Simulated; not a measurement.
The starting structures come from a database of crystals and need not be the phases stable at ambient conditions.

By PBEsol, the system below comes out a metal.

Given:

```
CELL_PARAMETERS angstrom
      5.23265     0.00000     0.00000
      0.00000     7.39844     0.00000
      2.61633     3.69922     2.61633
ATOMIC_POSITIONS crystal
  Pt 0.50000 0.75000 0.00000
  Pt 0.50000 0.25000 0.00000
  Fe 0.00000 0.25000 0.00000
  Fe 0.00000 0.75000 0.00000
  Fe 0.50000 0.25000 0.50000
  Fe 0.00000 0.75000 0.50000
  Fe 0.50000 0.75000 0.50000
  Fe 0.00000 0.25000 0.50000
```

Space group of this cell: Pm-3m, Cu3Au type. The cell was relaxed by PBE-D3(BJ); by PBEsol its mean pressure is -4.2 GPa.

Signs of the converged moments (0: under 0.4 μB), in the order of the atoms: 0 0 + + + + + +.

The current flows along the normal of the first two printed cell vectors, which is a face diagonal of the cubic cell. No spin-orbit coupling; the value is a mean over 0.1 eV about the Fermi level. The run is spin-polarised; the ferromagnetic order is imposed and was not compared with others.

Q: Compute, with PBEsol, the ballistic conductance per area.

A: 1.2 × 10¹⁵ S/m² for both spins, 0.51 from spin up and 0.66 from spin down (polarisation -13 %).
